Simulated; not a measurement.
The reference is AlP in the zinc blende structure (space group F-43m, No. 216; a = 5.5078 Å). Axes: x, y, z lie along the cube axes.

Level of theory: DFT with PBE, PAW potentials and a 420 eV plane-wave cutoff, spin-orbit coupling left out.

Strains are applied to the cell and any free atomic positions relax.

One change was made to it. Results:

| quantity | base | after |
|---|---|---|
| energy relative to the base (free energy F) | 0 meV/atom | +3.6 meV/atom |
| pressure (mean of the normal stresses, compression positive) | 0.00 GPa | 1.81 GPa |
| valence-band top at Γ (three highest levels, from the VBM) | 0.00, 0.00, 0.00 eV | 0.00, -0.10, -0.10 eV |
| band gap | 1.63 eV | 1.46 eV |

**Question.** Name the change that was made.
A. tensor shear ε_xz = +1.71 %
B. strain tensor (xx, yy, zz, yz, xz, xy) = (+0.51, −1.18, +3.42, +0.27, +0.52, +0.84) %
C. strain tensor (xx, yy, zz, yz, xz, xy) = (+0.85, +0.83, −1.17, +0.52, −0.42, −1.16) %
D. uniaxial strain ε_xx = −5.34 %
E. uniaxial strain ε_yy = −2.10 %

**Answer.** E, uniaxial strain ε_yy = −2.10 %. For comparison, the valence-band top at Γ in the other runs: strain tensor (xx, yy, zz, yz, xz, xy) = (+0.51, −1.18, +3.42, +0.27, +0.52, +0.84) % gives 0.00, -0.14, -0.27 eV; strain tensor (xx, yy, zz, yz, xz, xy) = (+0.85, +0.83, −1.17, +0.52, −0.42, −1.16) % gives 0.00, -0.02, -0.20 eV; tensor shear ε_xz = +1.71 % gives 0.00, -0.15, -0.27 eV; uniaxial strain ε_xx = −5.34 % gives 0.00, -0.24, -0.24 eV.

No phonon test of stability was made.
